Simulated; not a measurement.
```xyz
48
Lattice="3.3879 0.0000 0.0000 -1.6939 2.9340 0.0000 0.0000 0.0000 67.0534" Properties=species:S:1:pos:R:3 pbc="T T T"
B      0.0000     0.0000     0.0074
As     0.0000     0.0000     2.1056
B      0.0000     3.9120     2.8068
As     0.0000     3.9120     4.8841
B      0.0000     1.9560     5.5817
As     0.0000     1.9560     7.6815
B      0.0000     3.9120     8.3833
As     0.0000     3.9120    10.4813
B      0.0000     1.9560    11.1826
As     0.0000     1.9560    13.2599
B      0.0000     0.0000    13.9575
As     0.0000     0.0000    16.0572
B      0.0000     1.9560    16.7601
As     0.0000     1.9560    18.8564
B      0.0000     0.0000    19.5597
As     0.0000     0.0000    21.6564
B      0.0000     1.9560    22.3585
As     0.0000     1.9560    24.4567
B      0.0000     0.0000    25.1580
As     0.0000     0.0000    27.2353
B      0.0000     3.9120    27.9329
As     0.0000     3.9120    30.0326
B      0.0000     0.0000    30.7345
As     0.0000     0.0000    32.8325
B      0.0000     3.9120    33.5338
As     0.0000     3.9120    35.6111
B      0.0000     1.9560    36.3087
As     0.0000     1.9560    38.4083
B      0.0000     3.9120    39.1112
As     0.0000     3.9120    41.2076
B      0.0000     1.9560    41.9108
As     0.0000     1.9560    44.0075
B      0.0000     3.9120    44.7097
As     0.0000     3.9120    46.8079
B      0.0000     1.9560    47.5091
As     0.0000     1.9560    49.5864
B      0.0000     0.0000    50.2840
As     0.0000     0.0000    52.3838
B      0.0000     1.9560    53.0856
As     0.0000     1.9560    55.1836
B      0.0000     0.0000    55.8849
As     0.0000     0.0000    57.9622
B      0.0000     3.9120    58.6598
As     0.0000     3.9120    60.7595
B      0.0000     0.0000    61.4623
As     0.0000     0.0000    63.5587
B      0.0000     3.9120    64.2619
As     0.0000     3.9120    66.3587
```

Method: PBE (plane waves to 420 eV, PAW). Scalar-relativistic, without spin–orbit coupling; PBE gaps are too small against experiment. Its k-point mesh 9×9×1, Fermi–Dirac width 0.01 eV.

Which polytype is this, and how does it compare with the cubic form?

BAs 24R (hchhchhh), stacking ACBCBABABACACBCBCBABACAC, hexagonality 75 %, space group R3m (a stacking that need not occur in nature); +5.9 meV/atom against 3C, layer spacing over a = 0.8247 (ideal 0.8165).
